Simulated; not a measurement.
Consider ZnSe in the zinc blende structure (space group F-43m, No. 216; a = 5.733 Å). Axes: x, y, z lie along the cube axes.

The values are results of PBE (PAW, scalar-relativistic without spin-orbit coupling), earlier PAW set, not measurements.

For the base:

The valley order comes out as Γ 1.15 eV; L along ⟨111⟩ 2.48 eV and the electron mass comes out as 0.089 mₑ (at Γ).

One thing is altered: uniaxial stress, 2 GPa tension along x, with the cell and atoms free to relax against it.

Problem. Estimate the effect on the valley order, mean lateral Poisson ratio and electron mass.

Solution. The valley order (the lowest conduction-band minima on the path, energy above the VBM, named in the base's zone) goes from Γ 1.15 eV; L along ⟨111⟩ 2.48 eV to Γ 1.03 eV; L along [1-11] 2.36 eV; the mean lateral Poisson ratio is 0.35; the electron mass (principal values) becomes 0.084, 0.084, 0.090 mₑ (at Γ) (base: 0.089 mₑ (at Γ)).

The levels and masses belong to the bands next to the band gap. Load acts through the strain it causes; cell and atoms are relaxed under it. Effective masses come from finite differences of ±0.01 Å⁻¹. One number stands for values within 4 % of each other. Stability under load was not tested beyond the relaxation.
